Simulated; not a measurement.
The parent structure is InAs in the zinc blende structure (space group F-43m, No. 216).

```
CELL_PARAMETERS angstrom
      0.00000     3.04346     3.04346
      3.04346     0.00000     3.04346
      3.04346     3.04346     0.00000
ATOMIC_POSITIONS crystal
  As 0.75000 0.75000 0.75000
  In 0.00000 0.00000 0.00000
```

The other end (x = 1) is AgAs in the zinc blende structure (space group F-43m, No. 216; a hypothetical phase, not in the database extracts checked): 23.91 Å³/atom, gap zero; this end may not be an ambient phase.

Calculations: PBEsol, without spin-orbit coupling.

Base values:

Volume per atom: 28.19 Å³

Perturbation: a fraction x = 0.75 of the In sites is given to Ag, ordered in a cell of 8 atoms (starting symmetry Pmm2) and fully relaxed.

Tabulated Pauling electronegativity and covalent radius: In 1.78, 1.42 Å; Ag 1.93, 1.45 Å.

Starting cell:

```
CELL_PARAMETERS angstrom
      0.00000    -2.92333    -2.92333
     -5.84667     0.00000     0.00000
      0.00000     5.84667    -5.84667
ATOMIC_POSITIONS crystal
  As 0.50000 0.25000 0.00000
  As 0.00000 0.75000 0.75000
  As 0.50000 0.25000 0.50000
  As 0.00000 0.75000 0.25000
  Ag 0.00000 0.00000 0.00000
  Ag 0.50000 0.50000 0.75000
  Ag 0.00000 0.00000 0.50000
  In 0.50000 0.50000 0.25000
```

Question: What happens to the mixing energy, mean first-shell distances and volume per atom?

Answer: The mixing energy amounts to -0.17 eV/atom (to 0.01 eV only: unlike meshes or grids) (against an end that may be hypothetical); the mean first-shell distances is In–As 2.723 Å (end compound 2.636 Å), Ag–As 2.601 Å (end compound 2.495 Å); the volume per atom drops by 5.43 Å³ to 22.76 Å³. The cell doesn't stay zinc blende: on relaxation, half of the As atoms pair up in As–As bonds of 2.45 Å, so the mixing energy and volume include this reconstruction and aren't those of a simple substitution on the zinc blende lattice.

These are small ordered cells, not random alloys; other orderings at the same x differ. Stability against distortions was not tested. The final runs are not spin-polarised. A zero or small gap of InAs can be the functional's error rather than a property of the material.
